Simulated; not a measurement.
What isotropic strain +0.84 % does to ZnInGaO4

Take ZnInGaO$_{4}$ (space group R3m, No. 160; a = 3.3560 Å, c = 26.1140 Å (hexagonal axes)) as the base. This is an ordered model cell with Ga and Zn in separate layers; in the real crystal they share the same sites at random.

The change: an isotropic linear strain of +0.84 %; the atoms relax in the strained cell.

Computed with DFT with PBE, PAW potentials and a 420 eV plane-wave cutoff, scalar-relativistic without spin-orbit coupling, earlier PAW set. Γ-centred 11×11×11 mesh, Fermi–Dirac width 0.05 eV.

The volume per atom increases by 0.31 Å³ (12.13 Å³ → 12.44 Å³) and the space group remains R3m (No. 160). The shortest interatomic distance goes up by 0.016 Å, from 1.938 Å to 1.954 Å and the energy goes up by 3.6 meV/atom. The band gap falls by 0.09 eV (1.11 eV → 1.02 eV) and the gap character remains direct at Γ. The mean gap deformation potential ΔEg/Δln V is -3.7 eV and the width of the top valence band shrinks by 0.043 eV (0.45 eV → 0.40 eV). The electron mass goes from 0.17 mₑ along c, 0.19 mₑ across (at Γ) to 0.16 mₑ along c, 0.17 mₑ across (at Γ) and the valence-band top at Γ (three highest levels, from the VBM) goes from 0.00, 0.00, -0.48 eV to 0.00, 0.00, -0.44 eV.

Final structure:

```
CELL_PARAMETERS angstrom
      1.69209     0.97693     8.77779
     -1.69209     0.97693     8.77779
      0.00000    -1.95385     8.77779
ATOMIC_POSITIONS crystal
  In 0.99681 0.99681 0.99681
  Ga 0.21301 0.21301 0.21301
  Zn 0.78122 0.78122 0.78122
  O  0.13666 0.13666 0.13666
  O  0.87895 0.87895 0.87895
  O  0.28880 0.28880 0.28880
  O  0.70455 0.70455 0.70455
```

Cost of the whole job for the changed cell (relaxation, final SCF and bands): about 4 core-minutes (a rough figure).

Masses are band curvatures over ±0.01 Å⁻¹ around the edge. Whether these cells are dynamically stable was not tested.
